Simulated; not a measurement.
Base system: Pt in the fcc (Cu type) structure (space group Fm-3m, No. 225; a = 3.972 Å; relaxed with 0.1 eV smearing). Axes: x, y, z lie along the cube axes.

Calculations: PBE (plane waves to 420 eV, PAW, no spin-orbit coupling).

For the base:

```
Item                               Result
-----------------------------  ----------
Pressure                          0.0 GPa
Shortest interatomic distance  5.308 bohr
```

Perturbation: uniaxial strain ε_zz = +2.00 %, all other strain components held at zero; the atoms relax in the strained cell.

Problem. Estimate the effect on the pressure.

Solution. The pressure (mean of the normal stresses, compression positive) goes from zero to -4.6 GPa.

Problem. Estimate the effect on the energy relative to the base.

Solution. The energy goes up by 5.8 meV/atom.

Problem. What does the calculation give for the shortest interatomic distance after the change?

Solution. The shortest interatomic distance stays 5.308 bohr.

Stability against distortions was not tested. All final runs are without spin polarisation. Pt lies near a magnetic instability that expansion can trigger; it was not tested.

The program is an electronic-structure code.
